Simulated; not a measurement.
```
CELL_PARAMETERS angstrom
      3.65638     0.00000     0.00000
     -1.82819     3.16652     0.00000
      0.00000     0.00000    26.98317
ATOMIC_POSITIONS crystal
  Be 0.00000 0.00000 0.00026
  Se 0.00000 0.00000 0.08374
  Be 0.66667 0.33333 0.11160
  Se 0.66667 0.33333 0.19462
  Be 0.33333 0.66667 0.22238
  Se 0.33333 0.66667 0.30545
  Be 0.00000 0.00000 0.33321
  Se 0.00000 0.00000 0.41629
  Be 0.66667 0.33333 0.44404
  Se 0.66667 0.33333 0.52711
  Be 0.33333 0.66667 0.55504
  Se 0.33333 0.66667 0.63852
  Be 0.66667 0.33333 0.66657
  Se 0.66667 0.33333 0.74999
  Be 0.33333 0.66667 0.77804
  Se 0.33333 0.66667 0.86147
  Be 0.66667 0.33333 0.88933
  Se 0.66667 0.33333 0.97234
```

The numbers are results of PBE (plane waves to 420 eV, PAW), not measurements. Spin–orbit coupling is left out; PBE gaps are too small against experiment. Its k-point mesh 9×9×2, Fermi–Dirac width 0.01 eV.

Problem. Which polytype is this, and how does it compare with the cubic form?

Solution. BeSe 9H (hcccchhhc), stacking ACBACBCBC, hexagonality 44 %, space group P3m1 (a stacking that need not occur in nature); +2.5 meV/atom against 3C, layer spacing over a = 0.8200 (ideal 0.8165).
